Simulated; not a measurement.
KCl: biaxial strain −2.50 %, plane normal [001], relaxed out of plane

Take KCl in the rock salt structure (space group Fm-3m, No. 225; a = 6.381 Å) as the base. Axes: x, y, z lie along the cube axes.

The change: compressive biaxial strain of 2.50 % in the plane normal to [001], as in epitaxy on a mismatched substrate; the out-of-plane cell vector and the atoms relax.

All numbers come from PBE, no spin-orbit coupling. Settings: 9×9×9 k-points, 0.05 eV Fermi–Dirac smearing.

```json
[
 {"quantity": "space group", "base": "Fm-3m (No. 225)", "changed": "I4/mmm (No. 139)", "shift": "–"},
 {"quantity": "shortest interatomic distance", "base": "3.191 Å", "changed": "3.111 Å", "shift": "-0.080 Å"},
 {"quantity": "energy relative to the base (free energy F)", "base": "0 meV/atom", "changed": "+5.7 meV/atom", "shift": "+5.7 meV/atom"},
 {"quantity": "band gap", "base": "5.05 eV", "changed": "5.18 eV", "shift": "+0.13 eV"},
 {"quantity": "gap character", "base": "direct at Γ", "changed": "direct at Γ", "shift": "–"},
 {"quantity": "electron mass", "base": "0.45 mₑ (at Γ)", "changed": "0.42 mₑ out of plane, 0.46 mₑ in plane (at Γ)", "shift": "–"},
 {"quantity": "valence-band top at Γ (three highest levels, from the VBM)", "base": "0.00, 0.00, 0.00 eV", "changed": "0.00, 0.00, -0.02 eV", "shift": "–"},
 {"quantity": "valley order (the lowest conduction-band minima on the path, energy above the VBM, named in the base's zone)", "base": "Γ 5.05 eV", "changed": "Γ 5.18 eV; X along [100] 6.51 eV; X along [001] 6.55 eV", "shift": "–"},
 {"quantity": "out-of-plane strain", "base": "–", "changed": "+0.92 %", "shift": "–"},
 {"quantity": "ratio −ε⊥/ε∥", "base": "–", "changed": "0.37", "shift": "–"},
 {"quantity": "mean in-plane stress (compression positive)", "base": "–", "changed": "+1.2 GPa", "shift": "–"}
]
```

Cost of the whole job for the changed cell (relaxation, final SCF and bands): around 14 core-seconds (rough).

Masses are band curvatures over ±0.01 Å⁻¹ around the edge. No phonon test of stability was made. Labels are those of the standard path for the cell's own space group.
